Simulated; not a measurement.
Consider BN in the zinc blende structure (space group F-43m, No. 216).

```xyz
2
Lattice="0.0000 1.8028 1.8028 1.8028 0.0000 1.8028 1.8028 1.8028 0.0000" Properties=species:S:1:pos:R:3 pbc="T T T"
B      0.0000     0.0000     0.0000
N      0.9014     0.9014     0.9014
```

Computed with PBEsol (plane waves to 420 eV, PAW, no spin-orbit coupling).

Base values:

Smallest direct gap: 8.81 eV
Indirect gap (Γ to X): 4.30 eV
Hole mass (degenerate bands, along [100]): 0.51, 0.52, 0.52 mₑ (at Γ)

Now apply this change: an isotropic linear strain of −3.00 %; the atoms relax in the strained cell.

What happens to the energy relative to the base?

The energy grows by 62 meV/atom.

What is the mean deformation potential ΔEg/Δln V of the indirect gap (Γ to X) over this strain?

The mean deformation potential ΔEg/Δln V of the indirect gap comes out as -1.0 eV.

What does the calculation give for the smallest direct gap after the change?

The smallest direct gap grows by 0.43 eV to 9.24 eV.

What does the calculation give for the hole mass after the change?

The hole mass (degenerate bands, along [100]) changes from 0.51, 0.52, 0.52 mₑ (at Γ) to 0.49, 0.49, 0.55 mₑ (at Γ).

Masses are band curvatures over ±0.01 Å⁻¹ around the edge. Whether these cells are dynamically stable was not tested.

The program is a quantum-chemistry and plane-wave code.
